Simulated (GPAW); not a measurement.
How far to go with the plane-wave cutoff: AlN (R3m, 2 atoms in the cell)

```
CELL_PARAMETERS angstrom
      0.00000     2.20095     2.20095
      2.20095     0.00000     2.20095
      2.20095     2.20095     0.00000
ATOMIC_POSITIONS crystal
  Al 0.00656 0.00656 0.00656
  N  0.25000 0.25000 0.25000
```

Level of theory: PBEsol, GPAW PAW datasets PBEsol (made by gpaw-setup) (plane waves; GPAW 25.7.0).

Base settings: mode = pw; ecut = 900 eV; xc = PBEsol; kpts = 4 4 4; mesh shift (steps) = 0 0 0; occupations.name = fermi-dirac; occupations.width = 0.05 eV; nbands = -6; convergence.forces = 0.001 eV/Å; convergence.bands = -4.

The second cell is the first with its lattice scaled by 0.98.

The mesh stays at the base's, so the ladder's end is converged at best in this setting alone.

Only quantities that move along the ladder and can be compared are tabulated; the gap is left out on so coarse a mesh.

The count of work is k-points × plane waves × bands × iterations; it is no time. 

The starting cell has typed, rounded lattice constants, without a prior relaxation at this level. Its lattice was rescaled by up to half a per cent. One atom was moved a little off its site on purpose.

Steps (ecut): 315 eV; 360 eV; 405 eV; 450 eV; 495 eV; 540 eV; 630 eV; 720 eV; 810 eV; 900 eV; 990 eV; 1080 eV; 1215 eV; 1350 eV; 1575 eV; 1800 eV; 2160 eV.

What is the coarsest ecut that holds the forces within 0.01 eV/Å of the last step, with all finer ones?

495 eV, at 0.12 of the last step's count of work; the step before is off by 0.013 eV/Å.

What is the coarsest ecut that holds the pressure within 0.05 GPa of the last step, with all finer ones?

990 eV, at 0.31 of the last step's count of work; the step before is off by 0.15 GPa.

What is the coarsest ecut that holds the energy of the compressed cell less the first within 0.5 meV/atom of the last step, with all finer ones?

720 eV, at 0.21 of the last step's count of work; the step before is off by 2.4 meV/atom.

| ecut | free energy less the last step's (meV/atom) | energy of the compressed cell less the first (meV/atom) | pressure (GPa) | largest difference of a force vector from the last step's (eV/Å) | count of work / last |
|---|---|---|---|---|---|
| 315 eV | 2332.10 | 17.92 | -67.04 | 0.059 | 0.059 |
| 360 eV | 1482.62 | 34.21 | -53.17 | 0.033 | 0.065 |
| 405 eV | 944.84 | 43.15 | -40.52 | 0.024 | 0.090 |
| 450 eV | 552.87 | 37.40 | -28.64 | 0.013 | 0.097 |
| 495 eV | 321.04 | 24.81 | -19.80 | 0.007 | 0.12 |
| 540 eV | 193.74 | 17.58 | -13.89 | 0.004 | 0.16 |
| 630 eV | 62.57 | 21.47 | -6.50 | 0.002 | 0.24 |
| 720 eV | 18.25 | 19.20 | -3.23 | 0.002 | 0.21 |
| 810 eV | 5.64 | 19.25 | -2.04 | 0.001 | 0.25 |
| 900 eV | 2.29 | 19.04 | -1.63 | 0.001 | 0.29 |
| 990 eV | 1.44 | 19.06 | -1.53 | 0.000 | 0.31 |
| 1080 eV | 1.10 | 19.06 | -1.51 | 0.000 | 0.36 |
| 1215 eV | 0.70 | 19.05 | -1.52 | 0.000 | 0.42 |
| 1350 eV | 0.37 | 19.06 | -1.50 | 0.000 | 0.49 |
| 1575 eV | 0.09 | 19.05 | -1.49 | 0.000 | 0.62 |
| 1800 eV | 0.01 | 19.05 | -1.48 | 0.000 | 0.76 |
| 2160 eV | 0.00 | 19.05 | -1.48 | 0.000 | 1.0 |

The energy difference between the two cells stays within 1 meV/atom of the last step's from 720 eV on, the total only from 1215 eV on: much of the error is common to both cells and cancels.

At the lowest cutoff the pressure lies 65.6 GPa under the last step's, the usual sign of Pulay stress in an incomplete plane-wave basis.
